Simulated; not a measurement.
## Several settings converged on HfNi (Cmcm, 4 atoms in the cell)

```
HfNi
1.0
    1.59292    -4.89236     0.00000
    1.59292     4.89236     0.00000
    0.00000     0.00000     4.01472
Hf Ni
2 2
Cartesian
  1.59292  -3.53238   3.01104
  1.59292   3.53238   1.00368
  1.59292  -0.82436   3.01104
  1.59292   0.82436   1.00368
```

Base method: LDA (PW92), default PAW files made with PBE (plane waves).

Base settings: basis.ecutwfc = 420 eV; kpoints.mp_grid.grid = 9 9 7; hamiltonian.xc = lda; hamiltonian.pseudopotentials = {kind: paw} (the program's default PAW files); scf.occupations.method = gaussian; scf.occupations.width = 0.1 eV.

Core times come from one kind of shared machine, to one figure; runs under 30 s give none.

**Zone-centre phonons against the cutoff**

In this ladder: phonons.method = dfpt.

The mesh stays at the base's, so the ladder's end is converged at best in this setting alone.

Frequencies are those of the unrelaxed cell, without the LO-TO term of polar crystals.

Only quantities that move along the ladder and can be compared are tabulated.

```tsv
basis.ecutwfc	highest zone-centre frequency (cm⁻¹)	lowest optical frequency (cm⁻¹)	core time / last (rough)
210 eV	139.2	-38.9	0.5
250 eV	204.1	86.7	0.5
295 eV	218.8	87.8	0.5
420 eV	220.5	90.0	0.8
505 eV	220.4	90.0	1
```

Coarsest basis.ecutwfc that holds the lowest optical frequency within 10 cm⁻¹ of the last step, with all finer ones: 250 eV; the step before is off by 130 cm⁻¹.

Coarsest basis.ecutwfc that holds the highest zone-centre frequency within 1 cm⁻¹ of the last step, with all finer ones: 420 eV; the step before is off by 1.6 cm⁻¹.

**Zone-centre phonons against the mesh**

In this ladder: phonons.method = dfpt.

Frequencies are those of the unrelaxed cell, without the LO-TO term of polar crystals.

Only quantities that move along the ladder and can be compared are tabulated.

| kpoints.mp_grid.grid | highest zone-centre frequency (cm⁻¹) | lowest optical frequency (cm⁻¹) | core time / last (rough) |
|---|---|---|---|
| 3 3 2 | 240.9 | 95.1 | 0.1 |
| 5 5 4 | 219.4 | 99.9 | 0.3 |
| 7 7 5 | 222.9 | 94.8 | 0.6 |
| 8 8 6 | 221.4 | 94.3 | 1 |

The lowest optical frequency isn't converged to 2 cm⁻¹ at the end of this ladder: the base's 9 9 7 mesh gives 90.0 cm⁻¹ at the same cutoff (420 eV in the table above), against 94.3 cm⁻¹ at 8 8 6.

Coarsest kpoints.mp_grid.grid that holds the highest zone-centre frequency within 10 cm⁻¹ of the last step, with all finer ones: 5 5 4, at about 0.3 of the last step's time; the step before is off by 19 cm⁻¹.

**The force threshold of a relaxation**

On HfNi (Cm, 4 atoms in the cell): one atom moved by 0.15 angstrom.

In this ladder: relax = atoms.

The mesh stays at the base's, so the ladder's end is converged at best in this setting alone.

Only quantities that move along the ladder and can be compared are tabulated.

| relax.f_tol | largest force left (eV/Å) | relaxation steps | core time / last (rough) |
|---|---|---|---|
| 0.2 eV/Å | 0.0329 | 3 | 0.6 |
| 0.05 eV/Å | 0.0316 | 4 | 0.8 |
| 0.02 eV/Å | 0.0022 | 4 | 0.8 |
| 0.001 eV/Å | 0.0002 | 5 | 1 |

Coarsest relax.f_tol that holds the largest force left within 0.01 eV/Å of the last step, with all finer ones: 0.02 eV/Å; the step before is off by 0.031 eV/Å.

On the base run: the starting cell comes from a database of computed structures (which also holds hypothetical and non-ambient phases and stackings), without a prior relaxation at this level. Its lattice was rescaled by up to half a per cent. Spin polarisation is off. In the base run, with a pressure of about -5 GPa the cell is away from its equilibrium volume at this level.

Keys are those of the program.
